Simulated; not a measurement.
Start of a relaxation of (Ga,In)(As,P) alloy cell Ga3In5As6P2 (zinc blende start), prepared with a machine-learned potential:

```xyz
16
Lattice="0.0026 5.9715 5.9706 5.9707 0.0029 5.9702 5.9706 5.9711 0.0031" Properties=species:S:1:pos:R:3 pbc="T T T"
In     0.0044    -0.1339    -0.0341
In     3.0744     3.0290     0.0332
In     3.0126    -0.0158     2.9827
In     5.9385     3.0078     2.9065
In     0.0362     3.0607     3.0721
Ga     2.9694     5.8664     2.9938
Ga     2.9040     3.0445     5.9165
Ga     5.9688     6.0099     5.9965
As     1.4588     1.4983     1.4672
P      4.3996     4.5738     1.5817
As     4.4324     1.5693     4.5744
As     7.3830     4.5308     4.5541
P      1.6449     4.4908     4.4751
As     4.4684     7.3319     4.4576
As     4.4860     4.4567     7.3251
As     7.5384     7.4076     7.4169
```

All values below come from PBE (plane waves to 420 eV, PAW). Spin–orbit coupling is left out. Its k-point mesh 4×4×4, Fermi–Dirac width 0.01 eV.

Held fixed: nothing of the cell; free forces relaxed under 0.03 eV/Å.

What does it relax into, and how much energy is released?

The energy falls by 0.156 eV, and the end has space group P1.

```xyz
16
Lattice="-0.0005 5.9761 5.9745 5.9701 0.0058 5.9683 5.9686 5.9684 0.0073" Properties=species:S:1:pos:R:3 pbc="T T T"
In     0.0004    -0.0541    -0.0026
In     3.0208     3.0155     0.0268
In     2.9979    -0.0073     2.9848
In     5.9450     3.0076     2.9567
In     0.0252     3.0166     3.0209
Ga     2.9910     5.9069     2.9933
Ga     2.9541     3.0229     5.9332
Ga     5.9671     5.9836     5.9753
As     1.4899     1.4929     1.4900
P      4.4159     4.5416     1.5604
As     4.4179     1.5574     4.5425
As     7.3959     4.5383     4.5443
P      1.6049     4.4832     4.4805
As     4.4717     7.3518     4.4829
As     4.4787     4.4785     7.3460
As     7.5150     7.4155     7.4157
```
